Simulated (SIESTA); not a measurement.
SIESTA run on YHg2 (P6/mmm, 3 atoms in the cell): self-consistent single point.

Level of theory: LDA PW92, numerical atomic orbitals DZP, PseudoDojo LDA standard norm-conserving potentials (rewritten from UPF to PSML) (SIESTA).

```xyz
3
Lattice="4.8015 0.0000 0.0000 -2.4008 4.1582 0.0000 0.0000 0.0000 3.4346" Properties=species:S:1:pos:R:3 pbc="T T T"
Y      0.0000     0.0000     0.0000
Hg     0.0000     2.7722     1.7173
Hg     2.4008     1.3861     1.7173
```

Reference input (self-consistent single point, DFT, GGA PBEsol, numerical atomic orbitals DZP, PseudoDojo PBEsol standard norm-conserving potentials (rewritten from UPF to PSML)): XC.functional = GGA; XC.authors = PBEsol; potentials = PseudoDojo PBEsol standard; PAO.BasisSize = DZP; PAO.EnergyShift = 0.01 Ry; MeshCutoff = 300 Ry; kgrid.MonkhorstPack = 9 9 11; OccupationFunction = FD; ElectronicTemperature = 136 meV; MaxSCFIterations = 150; SCF.Mixer.Method = Broyden; SCF.Mixer.Weight = 0.25. This run's input differs from it in these lines:

```diff
@@ -1,2 +1,2 @@
-# files in the folder: Y.psml Hg.psml (PseudoDojo PBEsol standard)
+# files in the folder: Y.psml Hg.psml (PseudoDojo LDA standard)
 SystemName  YHg2
@@ -23,4 +23,4 @@
 
-XC.functional                GGA
-XC.authors                   PBEsol
+XC.functional                LDA
+XC.authors                   PW92
 PAO.BasisSize                DZP
```

The program printed (abridged):

```
        iscf     Eharris(eV)        E_KS(eV)     FreeEng(eV)     dDmax    Ef(eV) dHmax(eV)
   scf:    1    -9797.185104   -10045.278294   -10045.499654  3.458681  0.084908 50.353443
   scf:    2   -10194.438450   -10179.346456   -10179.399487  2.805819 -0.710761 10.063610
   scf:    3   -10182.873359   -10181.267878   -10181.336760  0.355884 -0.860127  5.558479
   scf:    4   -10181.027180   -10181.810998   -10181.936473  0.480021 -1.537876  2.295888
   scf:    5   -10182.312885   -10182.105436   -10182.220498  0.106424 -1.424669  0.809234
   [... 3 lines left out ...]
   scf:    9   -10182.163622   -10182.164839   -10182.273044  0.010665 -1.426704  0.018899
   scf:   10   -10182.165064   -10182.164954   -10182.273057  0.001063 -1.426572  0.003994
   scf:   11   -10182.165005   -10182.164980   -10182.273058  0.000265 -1.426525  0.000498
   scf:   12   -10182.164975   -10182.164977   -10182.273058  0.000035 -1.426648  0.000327
SCF Convergence by DM+H criterion
max |DM_out - DM_in|         :     0.0000348003
max |H_out - H_in|      (eV) :     0.0003272496
SCF cycle converged after 12 iterations

Using DM_out to compute the final energy and forces

siesta: E_KS(eV) =           -10182.1650

siesta: E_KS - E_eggbox =    -10182.1650

siesta: Atomic forces (eV/Ang):
     1   -0.000000    0.000000    0.000000
     2    0.000054   -0.000031    0.000000
     3   -0.000054    0.000030    0.000000
   Tot   -0.000000   -0.000000    0.000000
   Max    0.000054
   Res    0.000029    sqrt( Sum f_i^2 / 3N )
   Max    0.000054    constrained

Stress tensor Voigt[x,y,z,yz,xz,xy] (kbar):       70.45       70.45       60.17        0.00       -0.00       -0.00
(Free)E + p*V (eV/cell)   -10185.1418
Target enthalpy (eV/cell)   -10182.2731

   [... lines left out ...]
siesta: FreeEng =    -10182.273058
   [... lines left out ...]
siesta:     0.043971   -0.000000   -0.000000
siesta:    -0.000000    0.043971    0.000000
siesta:    -0.000000    0.000000    0.037555

siesta: Cell volume =         68.575964 Ang**3

siesta: Pressure (static):
siesta:                Solid            Molecule  Units
siesta:          -0.00045561         -0.00045560  Ry/Bohr**3
siesta:          -0.04183244         -0.04183161  eV/Ang**3
siesta:         -67.02295818        -67.02162478  kBar
```

The run converged in 12 iterations. Against the reference run the pressure goes from -3.94 to -6.70 GPa.

The starting cell comes from a database of computed structures (which also holds hypothetical and non-ambient phases and stackings), without a prior relaxation at this level. Its lattice was rescaled by a random factor within 2.5 % of one. Values carry the incompleteness of an atom-centred basis. With a pressure of about -7 GPa the cell is away from its equilibrium volume at this level.

Cost on one core of a shared machine: roughly 70 s.
